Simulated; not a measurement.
Base system: HfB2 (space group P6/mmm, No. 191; a = 3.1457 Å, c = 3.4863 Å; relaxed with 0.1 eV smearing). Axes: x lies along a and z along c of the hexagonal cell.

The values are results of an electronic-structure code, PBE, PAW, cutoff 420 eV, without spin-orbit coupling, not measurements.

One thing is altered: a pure shear with ε_xz = ε_zx = 0.0114, atoms relaxed at fixed cell.

Problem. Predict the stress tensor and what it implies for the stiffness.

Solution. Stress of the strained cell less that of the base (GPa, compression positive):
```
    0.2     0.0    -5.9
    0.0     0.0     0.0
   -5.9     0.0     0.2
```

Then −Δσ/γ with γ = 2ε = 0.0228 gives relaxed-ion elastic constants: C55 ≈ 259 GPa.

As a check, the harmonic strain energy −½ V₀ Δσ:ε is 4.2 meV/atom; the computed energy rise is 4.2 meV/atom.

Stability against distortions was not tested. The final runs are not spin-polarised.
